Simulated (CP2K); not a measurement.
CP2K run on Ge (R-3m, 2 atoms in the cell): self-consistent single point.

Level of theory: PBE, GPW, DZVP-MOLOPT-SR-GTH basis, GTH-PBE potentials (GTH_POTENTIALS) run with CP2K.

```xyz
2
Lattice="4.0208 0.0000 0.0000 2.0104 3.4821 0.0000 2.0104 1.1607 3.2830" Properties=species:S:1:pos:R:3 pbc="T T T"
Ge     0.0408     0.0236     0.0167
Ge     2.0104     1.1607     0.8207
```

Reference input (self-consistent single point, DFT PBE, GPW, DZVP-MOLOPT-SR-GTH basis, GTH-PBE potentials (GTH_POTENTIALS)): CUTOFF = 400 Ry; REL_CUTOFF = 50 Ry; SMEAR/METHOD = FERMI_DIRAC; ELECTRONIC_TEMPERATURE = 116.05 K; KPOINTS/SCHEME = MONKHORST-PACK 7 7 7; XC_FUNCTIONAL = PBE; Ge/BASIS_SET = DZVP-MOLOPT-SR-GTH; Ge/POTENTIAL = GTH-PBE-q4; METHOD = GPW; EPS_DEFAULT = 1e-10; NGRIDS = 5; SCF_GUESS = ATOMIC. This run's input differs from it in these lines:

```diff
@@ -36,3 +36,3 @@
         METHOD FERMI_DIRAC
-        ELECTRONIC_TEMPERATURE [K] 116.05
+        ELECTRONIC_TEMPERATURE [K] 232.09
       &END SMEAR
@@ -40,3 +40,3 @@
     &KPOINTS
-      SCHEME MONKHORST-PACK 7 7 7
+      SCHEME MONKHORST-PACK 5 5 5
     &END KPOINTS
```

Log, with long lists cut:

```
 SCF WAVEFUNCTION OPTIMIZATION

  Step     Update method      Time    Convergence         Total energy    Change
     1 NoMix/Diag. 0.30E+00      -     0.53596523        -7.9110818131 -7.91E+00
     2 Broy./Diag. 0.30E+00      -     0.00434366        -7.8093189285  1.02E-01
     3 Broy./Diag. 0.30E+00      -     0.00810431        -7.7921398567  1.72E-02
     4 Broy./Diag. 0.30E+00      -     0.00249248        -7.8309683375 -3.88E-02
     5 Broy./Diag. 0.30E+00      -     0.00337394        -7.8494226753 -1.85E-02
     6 Broy./Diag. 0.30E+00      -     0.00008101        -7.8521902376 -2.77E-03
     7 Broy./Diag. 0.30E+00      -     0.00010779        -7.8529617364 -7.71E-04
     8 Broy./Diag. 0.30E+00      -     0.00000138        -7.8530263228 -6.46E-05
     9 Broy./Diag. 0.30E+00      -     0.00000146        -7.8530703875 -4.41E-05
    10 Broy./Diag. 0.30E+00      -     0.00000013        -7.8530776989 -7.31E-06
  *** SCF run converged in    10 steps ***

  Overlap energy of the core charge distribution:               0.00000001708707
  Self energy of the core charge distribution:                -16.71672840141500
  Core Hamiltonian energy:                                      3.99337626002253
  Hartree energy:                                               7.21943080210571
  Exchange-correlation energy:                                 -2.34912440508518
  Electronic entropic energy:                                  -0.00003197170188
  Fermi energy:                                                 0.17014001742130

  Total energy:                                                -7.85307769887601
  Total energy (extrapolated to T->0):                         -7.85306171302507

   [... lines left out ...]

 STRESS| Analytical stress tensor [bar]
 STRESS|                        x                   y                   z
 STRESS|      x        4.68612583426E+04   1.07307515114E+04   7.58767351765E+03
 STRESS|      y        1.07307515114E+04   3.44704147747E+04   4.38083157701E+03
 STRESS|      z        7.58767351765E+03   4.38083157701E+03   3.13726415217E+04
 STRESS| 1/3 Trace                                             3.75681048797E+04
```

The run converged in 10 iterations. Against the reference run the free energy rises by 40.4 meV/atom, the pressure goes from 3.45 to 3.76 GPa and the largest force goes from 0.580 to 0.558 eV/Å.

The starting cell has typed, rounded lattice constants, without a prior relaxation at this level. Its lattice was rescaled by up to half a per cent. One atom was moved a little off its site on purpose. Values carry the incompleteness of an atom-centred basis. With a pressure of about 4 GPa the cell is away from its equilibrium volume at this level.
